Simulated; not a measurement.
A working input for Al (Fm-3m, 1 atom in the cell) (DFT, PBE, plane waves, PAW files):

Input:
```yaml
crystal:
  lattice:
    - [0.000000, 1.999270, 1.999270]
    - [1.999270, 0.000000, 1.999270]
    - [1.999270, 1.999270, 0.000000]
  atoms:
    - { symbol: Al, position: [0.000000, 0.000000, 0.000000] }
kpoints:
  mp_grid: { grid: [11, 11, 11] }
hamiltonian:
  xc: pbe
  pseudopotentials: { paw: { folder: ./paw }, kind: paw }
scf:
  occupations: { method: fermi_dirac, width: 0.1 }
output:
  forces: true
  eigenvalues: true
  stress: true
```

The run converged in 5 iterations: free energy E − TS (on the zero of these files) -537.5138 eV; Fermi level (on the code's own zero) 8.28 eV; pressure 2.75 GPa. Each of these slips is then made, one at a time:

(1)
```diff
+  convergence: { dr2_threshold: 1.0e-01 eV }
```

(2)
```diff
-    - [0.000000, 1.999270, 1.999270]
-    - [1.999270, 0.000000, 1.999270]
-    - [1.999270, 1.999270, 0.000000]
+    - [0.000000, 1.057968, 1.057968]
+    - [1.057968, 0.000000, 1.057968]
+    - [1.057968, 1.057968, 0.000000]
```

Problem. How does each altered input end?

Solution. 
(1) A convergence threshold that is too loose. The run converged in 2 iterations without an error; against the sound input the free energy is nearly the same (within 1 meV/atom) and the pressure goes from 2.75 to 2.30 GPa.

(2) Cell lengths in the wrong unit (bohr against Å). The run ended without a result after 6 iterations.
```
refused after 6 iterations: one_centre_occupation = 2.04e0 (threshold 2.00e0); read on the Al atom at site 0 (counted from 0), in its partial waves of l = 2. The loop had accepted its state. The figure is how many electrons the atom's PAW partial-wave expansion lays in one spin orbital inside its sphere. Of a state that the partial waves describe,  [...]
```

The starting cell comes from a database of computed structures (which also holds hypothetical and non-ambient phases and stackings), without a prior relaxation at this level. Its lattice was rescaled by a random factor within 2.5 % of one. The program's pressure includes its estimate of the finite-basis (Pulay) stress.

Left out of this page: 4 runs of the series outside the window shown, repeating another row's setting, or not comparable.
